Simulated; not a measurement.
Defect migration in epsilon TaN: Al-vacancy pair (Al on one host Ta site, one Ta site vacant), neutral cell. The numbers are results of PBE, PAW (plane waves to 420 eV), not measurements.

Cell of 72 host sites held at the relaxed PBE lattice; a 2×2×3 k-point mesh shifted by half a step along c; Fermi-Dirac width 0.10 eV, spin-restricted; finite-size errors left in. Energies are static. Spin-orbit coupling is left out. Forms of the defect that were not tried may lie lower. The start lies 0.81 eV above the lowest site run (PBE).

Barriers: single points on a 4×4×4 k-point mesh shifted by half a step along c at the bands' geometries.

Relaxed starting cell (atoms counted from 1):

```xyz
71
Lattice="10.4545 0.0000 0.0000 -5.2273 9.0539 0.0000 0.0000 0.0000 8.7642" Properties=species:S:1:pos:R:3 pbc="T T T"
Ta     0.0299    -0.0235    -0.0051
Ta     0.0199    -0.0374     2.9096
Ta     0.0370    -0.0255     5.8554
Ta    -2.6101     4.5094    -0.0056
Ta    -2.6100     4.5090     2.9190
Ta    -2.6104     4.5093     5.8385
Ta     5.2226     0.0078    -0.0053
Ta     5.2391     0.0061     2.9094
Ta     5.2200     0.0159     5.8550
Ta     2.5990     4.4900    -0.0052
Ta     2.5919     4.5045     2.9095
Ta     2.5930     4.4841     5.8558
Al     2.6171     1.4900     2.0008
Ta     2.6170     1.4916     7.2739
Ta    -0.0048     6.0384     1.4586
Ta    -0.0088     6.0380     4.3780
Ta    -0.0059     6.0381     7.2967
Ta     7.8661     1.4882     1.4586
Ta     7.8673     1.4920     4.3780
Ta     7.8659     1.4895     7.2964
Ta     5.2169     6.0013     1.4588
Ta     5.2195     5.9976     4.3783
Ta     5.2181     6.0006     7.2970
Ta     0.0202     3.0210     1.4435
Ta     0.0780     3.0099     4.3831
Ta    -0.0016     3.0215     7.3053
Ta    -2.6365     7.5306     1.4435
Ta    -2.6559     7.5863     4.3832
Ta    -2.6264     7.5131     7.3053
Ta     5.2405     2.9756     1.4434
Ta     5.2014     2.9305     4.3830
Ta     5.2515     2.9943     7.3051
Ta     2.6169     7.5274     1.4558
Ta     2.6169     7.5273     4.3813
Ta     2.6168     7.5275     7.2992
N      2.0588    -0.0345    -0.0110
N      2.0330    -0.0886     2.8768
N      2.0507    -0.0703     5.8905
N     -0.5664     4.5359    -0.0031
N     -0.5642     4.5263     2.9212
N     -0.5674     4.5310     5.8333
N      7.2803    -0.0138    -0.0081
N      7.2912    -0.0154     2.9187
N      7.2805    -0.0136     5.8429
N      4.6515     4.4988    -0.0011
N      4.6483     4.4748     2.9237
N      4.6477     4.4841     5.8299
N      1.5750     2.7383    -0.0121
N      1.5416     2.7859     2.8770
N      1.5474     2.7624     5.8910
N     -1.0229     7.2796    -0.0017
N     -1.0422     7.2940     2.9240
N     -1.0341     7.2899     5.8295
N      6.8456     2.7261    -0.0035
N      6.8363     2.7289     2.9208
N      6.8415     2.7294     5.8327
N      4.2090     7.2601    -0.0075
N      4.2023     7.2503     2.9193
N      4.2089     7.2587     5.8431
N     -1.0048     1.7498    -0.0014
N     -0.9820     1.7585     2.9239
N     -0.9904     1.7539     5.8297
N     -3.6551     6.2657    -0.0035
N     -3.6483     6.2718     2.9212
N     -3.6506     6.2677     5.8332
N      4.2183     1.7711    -0.0120
N      4.2764     1.7750     2.8767
N      4.2521     1.7822     5.8909
N      1.5891     6.2826    -0.0081
N      1.5847     6.2926     2.9187
N      1.5882     6.2831     5.8431
```

End state 1 differs by these moves (Å; atoms that move under 0.08 Å are left out):

| atom | element | Δx | Δy | Δz |
|---|---|---|---|---|
| 13 | Al | 0.00 | 0.00 | 1.83 |
| 37 | N | 0.00 | 0.00 | 0.08 |
| 49 | N | 0.00 | 0.00 | 0.08 |
| 67 | N | 0.00 | 0.00 | 0.08 |

### Question
What is the computed forward and backward barriers to end state 1 (PBE, PAW)?

### Answer
forward 0.28 eV, backward 0.28 eV; at the saddle point atom 13 has neighbours 3 N at 1.77 Å. The saddle point's order was not checked, and it lies on a symmetry element of the cell, where a band can be held.
